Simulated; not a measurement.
A structure of wurtzite GaN, (0001) cell, strained to GaN +2.0% (held in plane at the lattice of GaN strained by +2 %) off equilibrium:

```yaml
crystal:
  lattice:
    - [3.28251, 0.00000, 0.00000]
    - [-1.64125, 2.84273, 0.00000]
    - [0.00000, 0.00000, 5.17029]
  atoms:
    - { symbol: Ga, position: [0.33333, 0.66667, 0.00000] }
    - { symbol: N, position: [0.33333, 0.66667, 0.37600] }
    - { symbol: Ga, position: [0.66667, 0.33333, 0.50000] }
    - { symbol: N, position: [0.66667, 0.33333, 0.87600] }
```

All values below come from PBE (plane waves to 420 eV, PAW). Scalar-relativistic, without spin–orbit coupling. Its k-point mesh 12×12×6, Fermi–Dirac width 0.01 eV.

**Question.** What forces act on the atoms (eV/Å, in the order given), and what is the pressure?

**Answer.** 
```tsv
atom	Fx	Fy	Fz
Ga1	0.000	0.000	-0.344
N2	0.000	0.000	0.344
Ga3	0.000	0.000	-0.344
N4	0.000	0.000	0.344
```

Pressure: -3.84 GPa.
